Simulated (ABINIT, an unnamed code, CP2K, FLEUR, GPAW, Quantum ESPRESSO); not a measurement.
## GaCuSe2 (I-42d, 8 atoms in the cell) computed with different codes at matched settings

Self-consistent single point.

```
GaCuSe2
1.0
   -2.83162     2.83162     5.61517
    2.83162    -2.83162     5.61517
    2.83162     2.83162    -5.61517
Ga Cu Se
2 2 4
Direct
  0.25000   0.75000   0.50000
  0.50000   0.50000   0.00000
  0.75000   0.25000   0.50000
  0.00000   0.00000   0.00000
  0.12122   0.12500   0.49622
  0.87500   0.37122   0.99622
  0.62878   0.62500   0.50378
  0.37500   0.87878   0.00378
```

All programs got the same cell, k-point mesh and kind of occupations (in the unnamed code's words: kpoints.mp_grid.grid = 3 3 3; scf.occupations.method = fermi_dirac; scf.occupations.width = 0.1 eV); potentials, basis and cutoffs are each program's usual ones.

```tsv
code	model	pressure (GPa)	largest force (eV/Å)	k-points	cutoff
GPAW	PBE, GPAW PAW datasets PBE (gpaw-data 1.0.1)	1.01	0.140	6	850 eV
FLEUR	PBE, all-electron FLAPW (FLEUR), scalar-relativistic valence	–	0.119	6	Kmax 3.8 1/bohr
unnamed code	PBE, default PAW files	0.49	0.119	6	default
ABINIT	PBE, PAW (JTH v2.0 PBE PAW)	0.55	0.115	6	30 Ha
Quantum ESPRESSO	PBE, PSlibrary PAW (PBE) pseudopotentials	0.65	0.110	6	70 Ry
CP2K	PBE, GPW, DZVP-MOLOPT-SR-GTH basis, GTH-PBE potentials (GTH_POTENTIALS)	1.46	0.078	14	grid 600 Ry
```

A dash marks a value that a program does not give, or that is left out as unsure.

No clean gap comes from GPAW, ABINIT, Quantum ESPRESSO and CP2K: levels at the Fermi energy touch, overlap or are partly filled at this smearing.

The spread over the programs that give each value: pressure within 0.97 GPa; largest force within 0.062 eV/Å.

The starting cell comes from a database of computed structures (which also holds hypothetical and non-ambient phases and stackings), without a prior relaxation at this level. Its lattice was rescaled by a random factor within 2.5 % of one. On the unnamed code's run: Spin polarisation is off. A gap is left out here, as mesh or smearing make it unsure.

Problem. Why do the programs differ, and what cannot be compared?

Solution. Differences of this kind can come from the potentials, where these differ, and from what each basis and cutoff leave unconverged. The valence holds different numbers of electrons (GPAW 52, FLEUR 112, the unnamed code 128, ABINIT 88, Quantum ESPRESSO 72, CP2K 72). The zero of total energies and Fermi levels follows the potentials and each program's conventions, so they are not compared here. CP2K uses small atom-centred bases, whose incompleteness enters pressures, forces and empty levels differently from a plane-wave cutoff. FLEUR treats all electrons, but the usual bases taken here (sphere radii, linearisation, local orbitals, empty states) were not tested for convergence, so the values are no reference for the others. The unnamed code's pressure is given at a fixed set of plane waves, as the other plane-wave codes print theirs; with its correction for the finite basis it is 0.53 GPa. The programs reduce the same mesh by symmetry to different extents, which changes the work and not the result. Quantum ESPRESSO's cell is turned by 90° about z against that of the other plane-wave programs, so its force vectors can be compared with theirs only after turning them back; the largest force is unaffected.

The shared mesh is coarse (it stands for a supercell whose shortest vector is 17 Å), so the values are not converged in it.

Left out of this page: SIESTA (unsound by tests on forces, stress, charge or solver warnings).

Keys are those of the unnamed code.
